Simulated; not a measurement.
C interstitial in NiAl (Pm-3m). Level of theory: PBE, PAW (plane waves to 420 eV).

Input file:

Input:
```yaml
crystal:
  lattice:
    - [8.67896853, 0.0, 0.0]
    - [0.0, 8.67896853, 0.0]
    - [0.0, 0.0, 8.67896853]
  atoms:
    - { symbol: Al, position: [0.212982631, 0.1651793715, 0.1666666667] }
    - { symbol: Ni, position: [0.0, 0.0035695697, 0.005057972] }
    - { symbol: Al, position: [0.1709435921, 0.1651777942, 0.5006186037] }
    - { symbol: Ni, position: [0.0, 0.0035695697, 0.3282753613] }
    - { symbol: Al, position: [0.1709435921, 0.1651777942, 0.8327147297] }
    - { symbol: Ni, position: [0.0, 0.0028873932, 0.6666666667] }
    - { symbol: Al, position: [0.1709438118, 0.4991312798, 0.1666666667] }
    - { symbol: Ni, position: [0.0, 0.326808008, 0.0050342963] }
    - { symbol: Al, position: [0.163122845, 0.4970868313, 0.4985809574] }
    - { symbol: Ni, position: [0.0, 0.326808008, 0.328299037] }
    - { symbol: Al, position: [0.163122845, 0.4970868313, 0.8347523759] }
    - { symbol: Ni, position: [0.0, 0.3274615039, 0.6666666667] }
    - { symbol: Al, position: [0.1709404493, 0.8312169088, 0.1666666667] }
    - { symbol: Ni, position: [0.0, 0.6651717317, 0.004376602] }
    - { symbol: Al, position: [0.1631169701, 0.8332695983, 0.4985742158] }
    - { symbol: Ni, position: [0.0, 0.6651717317, 0.3289567314] }
    - { symbol: Al, position: [0.1631169701, 0.8332695983, 0.8347591176] }
    - { symbol: Ni, position: [0.0, 0.6651810556, 0.6666666667] }
    - { symbol: Al, position: [0.5, 0.1651811134, 0.1666666667] }
    - { symbol: Ni, position: [0.3415049571, -0.0086364996, -0.0071393022] }
    - { symbol: Al, position: [0.5, 0.1651718362, 0.5034739502] }
    - { symbol: Ni, position: [0.3415049571, -0.0086364996, 0.3404726355] }
    - { symbol: Al, position: [0.5, 0.1651718362, 0.8298593831] }
    - { symbol: Ni, position: [0.3329849816, -0.0047424854, 0.6666666667] }
    - { symbol: Al, position: [0.5, 0.5019856822, 0.1666666667] }
    - { symbol: Ni, position: [0.3415020562, 0.3389865062, -0.0071411136] }
    - { symbol: Al, position: [0.5, 0.5036170911, 0.5051034581] }
    - { symbol: Ni, position: [0.3415020562, 0.3389865062, 0.3404744469] }
    - { symbol: Al, position: [0.5, 0.5036170911, 0.8282298753] }
    - { symbol: Ni, position: [0.3329960359, 0.335095225, 0.6666666667] }
    - { symbol: Al, position: [0.5, 0.8283631636, 0.1666666667] }
    - { symbol: Ni, position: [0.3329913328, 0.6651781863, -0.0032561536] }
    - { symbol: Al, position: [0.5, 0.8267423071, 0.5051057281] }
    - { symbol: Ni, position: [0.3329913328, 0.6651781863, 0.336589487] }
    - { symbol: Al, position: [0.5, 0.8267423071, 0.8282276052] }
    - { symbol: Ni, position: [0.3248798672, 0.6651825339, 0.6666666667] }
    - { symbol: Al, position: [0.787017369, 0.1651793715, 0.1666666667] }
    - { symbol: Ni, position: [0.6584950429, -0.0086364996, -0.0071393022] }
    - { symbol: Al, position: [0.8290564079, 0.1651777942, 0.5006186037] }
    - { symbol: Ni, position: [0.6584950429, -0.0086364996, 0.3404726355] }
    - { symbol: Al, position: [0.8290564079, 0.1651777942, 0.8327147297] }
    - { symbol: Ni, position: [0.6670150184, -0.0047424854, 0.6666666667] }
    - { symbol: Al, position: [0.8290561882, 0.4991312798, 0.1666666667] }
    - { symbol: Ni, position: [0.6584979438, 0.3389865062, -0.0071411136] }
    - { symbol: Al, position: [0.836877155, 0.4970868313, 0.4985809574] }
    - { symbol: Ni, position: [0.6584979438, 0.3389865062, 0.3404744469] }
    - { symbol: Al, position: [0.836877155, 0.4970868313, 0.8347523759] }
    - { symbol: Ni, position: [0.6670039641, 0.335095225, 0.6666666667] }
    - { symbol: Al, position: [0.8290595507, 0.8312169088, 0.1666666667] }
    - { symbol: Ni, position: [0.6670086672, 0.6651781863, -0.0032561536] }
    - { symbol: Al, position: [0.8368830299, 0.8332695983, 0.4985742158] }
    - { symbol: Ni, position: [0.6670086672, 0.6651781863, 0.336589487] }
    - { symbol: Al, position: [0.8368830299, 0.8332695983, 0.8347591176] }
    - { symbol: Ni, position: [0.6751201328, 0.6651825339, 0.6666666667] }
    - { symbol: C, position: [0.0, 0.1652036661, 0.1666666667] }
  host:
    repeats: [3, 3, 3]
    atoms:
      - { symbol: Al, position: [0.5, 0.5, 0.5] }
      - { symbol: Ni, position: [0.0, 0.0, 0.0] }
basis:
  ecutwfc: 420
  ecutrho_ratio: 4
  xc_grid: 2
kpoints:
  mp_grid: { grid: [4, 4, 4], shift: [0.5, 0.5, 0.5] }
hamiltonian:
  xc: pbe
  dispersion: none
  pseudopotentials: { kind: paw }
scf:
  n_extra_bands: 67
  occupations: { method: fermi_dirac, width: 0.05 }
checkpoint:
  read: qp0m0.run
  write: qp0m0.mesh.run
  write_every: 1000
  write_wavefunctions: false
output:
  forces: true
  eigenvalues: true
  eigenstates:
    kpoints:
      - [0.0, 0.0, 0.0]
    e_range: [-1.0, 1.0]
    localisation: true
```

Output (later SCF tables left out, long numbers rounded):

```
WARN dft: RAYON_NUM_THREADS=4 ignored (pool sized by the plan → 4); use --threads N
Pseudopotentials: kind: paw
Pseudopotential: Al, paw, valence charge 3
Pseudopotential: Ni, paw, valence charge 18
Pseudopotential: C, paw, valence charge 4
Functional definition: PBE
Crystal: 55 atoms, lattice volume = 653.739 Å³
Basis set: ecut = 420 eV, 12893 PW (Γ), exchange–correlation on 120×120×120 points (8 copies of the dense FFT grid, shifted against one another)
Bands: 353, of which v1, the nominal top of the filled ones, is band 286 counted from 1 (285 counted from 0)
Symmetry: 4 space group operations
Space group: Pmm2 (ITA 25), of the structure as read, at distance tolerance 8.7e-5 Å
k-points: 8 of 64 (time reversal used)
Initial density: read from a saved state, or passed on in memory by an earlier SCF of this step, an earlier step, the calling program or the single point that …
Stability of the state it starts from, as read at its close in the unpolarized treatment …
Initial wavefunctions: pseudopotential atomic-orbital guess
Eigensolver: davidson
Functional: x = pbe(κ = 0.804, μ = 0.219515), c = pbe(β = 0.066725)
iter 1 solved again at ethr=2.00e-7 eV; its pass at ethr=3.10e-3 eV (dr2=1.14e-3 eV) is discarded
SCF iter   1: F=—  HF=-172468.205702 eV  |F-HF|=—  |Δ(HF+E_count)|=         —  Δρ=2.26e-6  dr2=5.89e-8  ethr=2.00e-7  ⟨swp⟩=6.0  Hψ=19723  notcnv=0  defer=1
all-band conjugate gradients solve this SCF's bands
preconditioner: auto → Kerker (q_TF=auto, 2.667 Å⁻¹)
SCF iter   2: F=—  HF=-172468.205435 eV  |F-HF|=—  |Δ(HF+E_count)|=   2.66e-4  Δρ=9.87e-7  dr2=2.52e-8  ethr=1.03e-11  ⟨swp⟩=8.1  Hψ=13877  notcnv=0
SCF iter   3: F=-172468.205435 eV  HF=-172468.205435 eV  |F-HF|=7.45e-9  |Δ(HF+E_count)|=   3.26e-9  Δρ=5.90e-7  dr2=7.64e-9  ethr=4.42e-12  ⟨swp⟩=2.0  Hψ=6837  notcnv=0
SCF 1 converged in 3 iterations: F = -172468.205435 eV  dr2 = 7.64e-9
NSCF: frozen V_eff on 1 k-points
SCF converged after 3 iterations
Free energy (F): -172468.205435 eV
Harris-Foulkes:  -172468.205435 eV  (|F-HF|=7.45e-9)
Internal energy: -172468.048626 eV  (E = F + TS)
E sigma→0 (E₀):  -172468.127031 eV
Entropy (-TS):   -0.156809 eV (-2.851 meV/atom)
Fermi energy:    13.915776 eV
--- Per-component energies (eV) ---
  E_band       = -9092.552058
  E_kinetic    = 8487.309554
  E_local      = -120590.442294  (includes V_loc(G=0)·N_el)
  E_nonlocal   = 17517.399219
  E_hartree    = 51899.654008
  E_xc         = -3457.410545
  E_vxc        = -3856.318164  (∫ρ·V_xc dr)
  E_paw        = -56808.062079  (= ΣΔE_a)
  E_vpaw       = -14449.816131  (= ΣTr[D̂ρ^β])
  E_aug_tail   = 0.013856  (compensation charges beyond the density's cutoff)
  E_ewald      = -69516.510345
  E_smearing   = -0.156809  (= −TS)
  E_closure    = 0.000000  (closes the sum)
  Σ components = -172468.205435   (vs F -172468.205435, Δ=0.00e0)
  [band-id]    e_kinetic+e_local+e_nonlocal+2·e_hartree+e_vxc+e_vpaw+e_augmentation_tail = -9092.545944   (vs E_band -9092.552058, Δ=6.11e-3)
--- Forces (eV/Å), atoms counted from 1 ---
  atom   1  Al    -0.00534491    -0.00036964     0.00000000
  atom   2  Ni     0.00000000    -0.00059384    -0.00036986
  atom   3  Al    -0.00037441    -0.00008294    -0.00006898
  atom   4  Ni     0.00000000    -0.00059384     0.00036986
  atom   5  Al    -0.00037441    -0.00008294     0.00006898
  atom   6  Ni     0.00000000    -0.00027469     0.00000000
  atom   7  Al    -0.00032615    -0.00012201     0.00000000
  atom   8  Ni    -0.00000000     0.00008580    -0.00009844
  atom   9  Al     0.00018885     0.00020321     0.00005170
  atom  10  Ni     0.00000000     0.00008580     0.00009844
  atom  11  Al     0.00018885     0.00020321    -0.00005170
  atom  12  Ni     0.00000000     0.00064123     0.00000000
  atom  13  Al    -0.00042911     0.00052615     0.00000000
  atom  14  Ni     0.00000000    -0.00003630    -0.00053306
  atom  15  Al     0.00026180    -0.00006223     0.00000541
  atom  16  Ni     0.00000000    -0.00003630     0.00053306
  atom  17  Al     0.00026180    -0.00006223    -0.00000541
  atom  18  Ni     0.00000000     0.00001165     0.00000000
  atom  19  Al     0.00000000    -0.00026703     0.00000000
  atom  20  Ni    -0.00031453     0.00014603     0.00004909
  atom  21  Al     0.00000000     0.00020905     0.00019114
  atom  22  Ni    -0.00031453     0.00014603    -0.00004909
  atom  23  Al     0.00000000     0.00020905    -0.00019114
  atom  24  Ni     0.00014187    -0.00021572     0.00000000
  atom  25  Al     0.00000000     0.00030406     0.00000000
  atom  26  Ni     0.00008788     0.00017266    -0.00022068
  atom  27  Al     0.00000000    -0.00016004     0.00007749
  atom  28  Ni     0.00008788     0.00017266     0.00022068
  atom  29  Al    -0.00000000    -0.00016004    -0.00007749
  atom  30  Ni     0.00004097     0.00013024     0.00000000
  atom  31  Al     0.00000000    -0.00006805     0.00000000
  atom  32  Ni    -0.00000465    -0.00004758    -0.00016299
  atom  33  Al    -0.00000000    -0.00002376    -0.00001732
  atom  34  Ni    -0.00000465    -0.00004758     0.00016299
  atom  35  Al     0.00000000    -0.00002376     0.00001732
  atom  36  Ni    -0.00014343    -0.00010616     0.00000000
  atom  37  Al     0.00534491    -0.00036964     0.00000000
  atom  38  Ni     0.00031453     0.00014603     0.00004909
  atom  39  Al     0.00037441    -0.00008294    -0.00006898
  atom  40  Ni     0.00031453     0.00014603    -0.00004909
  atom  41  Al     0.00037441    -0.00008294     0.00006898
  atom  42  Ni    -0.00014187    -0.00021572     0.00000000
  atom  43  Al     0.00032615    -0.00012201     0.00000000
  atom  44  Ni    -0.00008788     0.00017266    -0.00022068
  atom  45  Al    -0.00018885     0.00020321     0.00005170
  atom  46  Ni    -0.00008788     0.00017266     0.00022068
  atom  47  Al    -0.00018885     0.00020321    -0.00005170
  atom  48  Ni    -0.00004097     0.00013024     0.00000000
  atom  49  Al     0.00042911     0.00052615     0.00000000
  atom  50  Ni     0.00000465    -0.00004758    -0.00016299
  atom  51  Al    -0.00026180    -0.00006223     0.00000541
  atom  52  Ni     0.00000465    -0.00004758     0.00016299
  atom  53  Al    -0.00026180    -0.00006223    -0.00000541
  atom  54  Ni     0.00014343    -0.00010616     0.00000000
  atom  55  C      0.00000000    -0.00032739     0.00000000
  max |Σ_I F_I| component: 1.60e-5 eV/Å
--- Band table (eV; the first three rows and the last of 8) ---
  k-point 0: bands = [bands 275 to 296 of 353] ["13.4659", "13.4876", "13.5003", "13.5904", "13.6254", "13.6403", "13.6654", "13.7043", "13.7077", "14.0466", "14.0850", "14.2459", "14.2747", "14.3744", "14.3912", "14.4882", "14.6558", "14.7517", "14.7645", "14.8431", "14.9071", "15.3240"]
  k-point 1: bands = [bands 275 to 296 of 353] ["13.2691", "13.3711", "13.4494", "13.5691", "13.5997", "13.6368", "13.6670", "13.6949", "13.8074", "13.8508", "13.9120", "13.9352", "14.1241", "14.2202", "14.2375", "14.2720", "14.4057", "14.4163", "14.5460", "14.6091", "14.7843", "15.1382"]
  k-point 2: bands = [bands 275 to 296 of 353] ["13.2691", "13.3711", "13.4494", "13.5691", "13.5997", "13.6368", "13.6670", "13.6949", "13.8074", "13.8508", "13.9120", "13.9352", "14.1241", "14.2201", "14.2375", "14.2720", "14.4057", "14.4163", "14.5460", "14.6091", "14.7843", "15.1382"]
  k-point 7: bands = [bands 275 to 296 of 353] ["13.2353", "13.2639", "13.2821", "13.3023", "13.3130", "13.3213", "13.3328", "13.3440", "13.3578", "13.3726", "13.3740", "13.3860", "13.4092", "13.5164", "14.5579", "14.8554", "15.3089", "15.3766", "15.5249", "15.5673", "15.5702", "15.6562"]
```
